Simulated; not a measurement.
wurtzite ZnO, (0001) cell, strained to ZnO +2.0% (held in plane at the lattice of ZnO strained by +2 %): strain +2.00 and +2.00 % in plane, -1.89 % along the normal after relaxing.

```
CELL_PARAMETERS angstrom
      3.34507     0.00000     0.00000
     -1.67254     2.89692     0.00000
      0.00000     0.00000     5.19367
ATOMIC_POSITIONS crystal
  Zn 0.33333 0.66667 0.99377
  O  0.33333 0.66667 0.38223
  Zn 0.66667 0.33333 0.49377
  O  0.66667 0.33333 0.88223
```

Values marked by level come from PBE (plane waves to 420 eV, PAW); r2SCAN (plane waves to 500 eV, PAW); PBE with spin-orbit coupling (plane waves to 420 eV, PAW); HSE06 (plane waves to 420 eV, PAW); HSE06 with spin-orbit coupling (plane waves to 420 eV, PAW). Geometries and values that name no level are of the first. Values not marked SOC have no spin–orbit coupling; PBE gaps are too small against experiment. Its k-point mesh 12×12×6, Fermi–Dirac width 0.01 eV. HSE06 ran on meshes of its own (9×9×4, 6×6×3); its edges and gaps are taken over the mesh and over extra points off it, mostly where PBE has its edges.

All levels ran on one geometry.

```tsv
level	mesh	gap (eV)	valence edge over the mean potential (eV)	conduction edge (eV)
PBE	12×12×6	0.75	2.82	3.58
r2SCAN	12×12×6	1.18	2.45	3.63
HSE06	9×9×4	2.42	1.58	4.00
PBE+SOC	12×12×6	0.73	2.84	3.58
HSE06+SOC	6×6×3	2.41	1.59	4.00
```
